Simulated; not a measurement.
A structure of Cu-slab on GaN-ML (a run towards one local minimum of the spacing) (the planes next to the gap being Ga/N below and Cu above; GaN-ML a predicted or substrate-bound sheet, here free; layers strained to one cell) off equilibrium:

```xyz
36
Lattice="6.4141 0.0000 0.0000 -3.2070 5.5548 0.0000 0.0000 0.0000 27.2830" Properties=species:S:1:pos:R:3 pbc="T T T"
Ga     0.0000     1.8516     9.5000
Ga    -1.6035     4.6290     9.5000
Ga     3.2071     1.8516     9.5000
Ga     1.6035     4.6290     9.5000
N      1.6035     0.9258     9.5000
N      0.0000     3.7032     9.5000
N      4.8106     0.9258     9.5000
N      3.2071     3.7032     9.5000
Cu    -1.3744     3.9677    11.6000
Cu     0.0000     0.0000    11.6000
Cu     0.4581     2.3806    11.6000
Cu     0.9163     4.7612    11.6000
Cu     2.2908     0.7935    11.6000
Cu     2.7489     3.1742    11.6000
Cu     4.5815     1.5871    11.6000
Cu     4.1234     2.9096    13.6611
Cu     2.2908     4.4967    13.6611
Cu    -0.4582     1.3226    13.6611
Cu     0.0000     3.7032    13.6611
Cu    -1.8326     5.2903    13.6611
Cu     1.8326     2.1161    13.6611
Cu     3.6652     0.5290    13.6611
Cu     3.6652     4.2322    15.7223
Cu     5.0397     0.2645    15.7223
Cu    -0.9163     2.6451    15.7223
Cu    -0.4582     5.0257    15.7223
Cu     0.9163     1.0580    15.7223
Cu     1.3744     3.4387    15.7223
Cu     3.2071     1.8516    15.7223
Cu    -1.3744     3.9677    17.7834
Cu     0.0000     0.0000    17.7834
Cu     0.4581     2.3806    17.7834
Cu     0.9163     4.7612    17.7834
Cu     2.2908     0.7935    17.7834
Cu     2.7489     3.1742    17.7834
Cu     4.5815     1.5871    17.7834
```

These are PBE+D3(BJ) (plane waves to 420 eV, PAW) values and carry that method's errors. No spin–orbit coupling. Its k-point mesh 6×6×1, Fermi–Dirac width 0.05 eV. A dipole correction is on.

Q: What forces act on the atoms (eV/Å, in the order given)?

A: 
```
atom      Fx      Fy      Fz
----  ------  ------  ------
Ga1   -0.417  -0.538  -1.484
Ga2   -0.257   0.630  -1.484
Ga3    0.000   0.000  -0.610
Ga4    0.674  -0.092  -1.484
N5     0.226  -0.122  -1.464
N6     0.000   0.000  -1.265
N7    -0.007   0.257  -1.464
N8    -0.219  -0.135  -1.464
Cu9    0.366  -0.531   2.294
Cu10   0.000   0.000   0.728
Cu11   0.277   0.583   2.294
Cu12  -0.643  -0.051   2.294
Cu13  -0.495  -0.082   0.320
Cu14   0.177   0.469   0.320
Cu15   0.318  -0.388   0.320
Cu16   0.075  -0.098   0.015
Cu17  -0.083   0.014   0.046
Cu18   0.054   0.065   0.046
Cu19   0.000   0.000   0.175
Cu20   0.030  -0.079   0.046
Cu21   0.047   0.114   0.015
Cu22  -0.122  -0.016   0.015
Cu23  -0.026  -0.055  -0.122
Cu24  -0.034   0.050  -0.122
Cu25  -0.007   0.004  -0.091
Cu26   0.007   0.004  -0.091
Cu27   0.061   0.004  -0.122
Cu28   0.000  -0.009  -0.091
Cu29   0.000   0.000  -0.046
Cu30  -0.018   0.011   0.348
Cu31   0.000   0.000   0.351
Cu32  -0.001  -0.021   0.348
Cu33   0.018   0.010   0.348
Cu34   0.004   0.000   0.361
Cu35  -0.002  -0.004   0.361
Cu36  -0.003   0.004   0.361
```
